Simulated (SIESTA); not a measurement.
A relaxation of cell and atoms of Rb3Ba (I4/mmm, 4 atoms in the cell) with SIESTA.

Method: SIESTA with GGA PBEsol, numerical atomic orbitals DZP, PseudoDojo PBEsol standard norm-conserving potentials (rewritten from UPF to PSML).

```xyz
4
Lattice="-3.3826 3.3826 7.3957 3.3826 -3.3826 7.3957 3.3826 3.3826 -7.3957" Properties=species:S:1:pos:R:3 pbc="T T T"
Rb     0.0000     3.3826     3.6978
Rb     3.3826     0.0000     3.6978
Rb     0.0000     0.0000     7.3957
Ba     0.0000     0.0000     0.0000
```

Reference input (self-consistent single point, DFT, GGA PBEsol, numerical atomic orbitals DZP, PseudoDojo PBEsol standard norm-conserving potentials (rewritten from UPF to PSML)): XC.functional = GGA; XC.authors = PBEsol; potentials = PseudoDojo PBEsol standard; PAO.BasisSize = DZP; PAO.EnergyShift = 0.01 Ry; MeshCutoff = 400 Ry; kgrid.MonkhorstPack = 5 5 5; OccupationFunction = FD; ElectronicTemperature = 1160.45 K; MaxSCFIterations = 150; SCF.Mixer.Method = Pulay; SCF.Mixer.Weight = 0.25. This run's input differs from it in these lines:

```diff
@@ -43,2 +43,7 @@
 Diag.ParallelOverK           true
+MD.TypeOfRun                 CG
+MD.Steps                     40
+MD.MaxForceTol               0.02 eV/Ang
+MD.VariableCell              true
+MD.MaxStressTol              0.05 GPa
 WriteForces                  true
```

Log, with long lists cut:

```
        iscf     Eharris(eV)        E_KS(eV)     FreeEng(eV)     dDmax    Ef(eV) dHmax(eV)
   scf:    1    -2965.885166    -2965.494460    -2965.607128  0.981972 -2.336322  2.852211
   scf:    2    -2965.767089    -2965.634897    -2965.747614  0.030159 -2.376589  1.822184
   scf:    3    -2965.818484    -2965.738731    -2965.851518  0.058540 -2.455534  0.161742
   scf:    4    -2965.741840    -2965.740610    -2965.853058  0.011259 -2.462400  0.041330
   scf:    5    -2965.740537    -2965.740591    -2965.853093  0.004822 -2.460903  0.029605
   scf:    6    -2965.740582    -2965.740592    -2965.853112  0.001054 -2.462810  0.008961
   scf:    7    -2965.740590    -2965.740591    -2965.853115  0.000287 -2.462895  0.000852
   scf:    8    -2965.740590    -2965.740590    -2965.853115  0.000040 -2.462858  0.000179
   scf:    9    -2965.740590    -2965.740590    -2965.853115  0.000008 -2.462869  0.000008
SCF Convergence by DM+H criterion
max |DM_out - DM_in|         :     0.0000081212
max |H_out - H_in|      (eV) :     0.0000082851
SCF cycle converged after 9 iterations

Using DM_out to compute the final energy and forces

siesta: E_KS(eV) =            -2965.7406

siesta: E_KS - E_eggbox =     -2965.7406

siesta: Atomic forces (eV/Ang):
     1    0.000001   -0.000001    0.000000
     2   -0.000001    0.000001    0.000000
     3   -0.000000   -0.000000   -0.000000
     4    0.000000    0.000000   -0.000000
   Tot    0.000000    0.000000    0.000000
   Max    0.000001
   Res    0.000001    sqrt( Sum f_i^2 / 3N )
   Max    0.000001    constrained

Stress tensor Voigt[x,y,z,yz,xz,xy] (kbar):       -3.19       -3.19       -2.30        0.00        0.00        0.00
(Free)E + p*V (eV/cell)    -2965.2414
   [... lines left out ...]
siesta: Pressure (static):          2.89574147  kBar
siesta: Pressure (total):          2.89574147  kBar
No target stress found, assuming hydrostatic MD.TargetPressure.
Target stress (kBar)
outcell: Cell volume (Ang**3)        :    358.3357
        iscf     Eharris(eV)        E_KS(eV)     FreeEng(eV)     dDmax    Ef(eV) dHmax(eV)
siesta: Pressure (static):         -0.03692452  kBar
siesta: Pressure (total):         -0.03692452  kBar
outcell: Cell volume (Ang**3)        :    358.3357
siesta: FreeEng =     -2965.872784
   [... lines left out ...]
siesta:    -0.000025    0.000007   -0.000000
siesta:     0.000007   -0.000025   -0.000000
siesta:    -0.000000   -0.000000    0.000119

siesta: Cell volume =        358.335695 Ang**3

siesta: Pressure (static):
siesta:                Solid            Molecule  Units
siesta:          -0.00000025         -0.00000025  Ry/Bohr**3
siesta:          -0.00002305         -0.00002311  eV/Ang**3
siesta:          -0.03692452         -0.03702044  kBar
```

The run converged. 

Summary of the result:
| Quantity | Result |
|---|---|
| Free energy E − TS | -2965.8728 eV |
| Fermi level (on the code's own zero) | -2.45 eV |
| Pressure | 0.00 GPa |
| Final cell | a = 8.8552 Å, b = 8.8552 Å, c = 8.8565 Å, α = 133.57°, β = 133.57°, γ = 67.75° |
| Final volume per atom | 89.58 Å³ |
| Relaxation steps | 5 |

The starting cell comes from a database of computed structures (which also holds hypothetical and non-ambient phases and stackings), without a prior relaxation at this level. Its lattice was rescaled by a random factor within 2.5 % of one. Values carry the incompleteness of an atom-centred basis.

Cost on one core of a shared machine: roughly 80 s.
